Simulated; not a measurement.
Consider SnTe in the rock salt structure (space group Fm-3m, No. 225; a = 6.370 Å).

Method: r2SCAN, no spin-orbit coupling.

Strains are applied to the cell and any free atomic positions relax.

One change was made to it. Results:

```tsv
quantity	base	after
pressure	0.00 GPa	-3.22 GPa
energy relative to the base (free energy F)	0 meV/atom	+33 meV/atom
hole mass	–	0.17 mₑ along k, 0.041 mₑ across (at L)
valley order (the lowest conduction-band minima on the path, energy above the VBM, named in the base's zone)	L along ⟨111⟩ 0.13 eV; a point along ⟨110⟩, about 0.6 Å⁻¹ from Γ 0.63 eV; a point along ⟨100⟩, about 0.3 Å⁻¹ from Γ 1.00 eV	L along ⟨111⟩ 0.38 eV; a point along ⟨110⟩, about 0.6 Å⁻¹ from Γ 0.81 eV; a point along ⟨100⟩, about 0.3 Å⁻¹ from Γ 1.13 eV
```

Question: What was done to the base?
A. isotropic strain +3.00 %
B. isotropic strain +2.50 %
C. isotropic strain +2.00 %

Answer: A, isotropic strain +3.00 %. For comparison, the valley order in the other runs: isotropic strain +2.00 % gives L along ⟨111⟩ 0.30 eV; a point along ⟨110⟩, about 0.6 Å⁻¹ from Γ 0.75 eV; a point along ⟨100⟩, about 0.3 Å⁻¹ from Γ 1.06 eV; isotropic strain +2.50 % gives L along ⟨111⟩ 0.34 eV; a point along ⟨110⟩, about 0.6 Å⁻¹ from Γ 0.78 eV; a point along ⟨100⟩, about 0.3 Å⁻¹ from Γ 1.10 eV.

Spin-orbit coupling, missing from the scalar runs, can matter with Te. Effective masses come from finite differences of ±0.01 Å⁻¹. Along k means along the line from Γ to the band edge. Whether these cells are dynamically stable was not tested. SnTe is a narrow-gap semiconductor in experiment too, with band edges at L whose order is inverted, which these runs without spin-orbit coupling can miss.
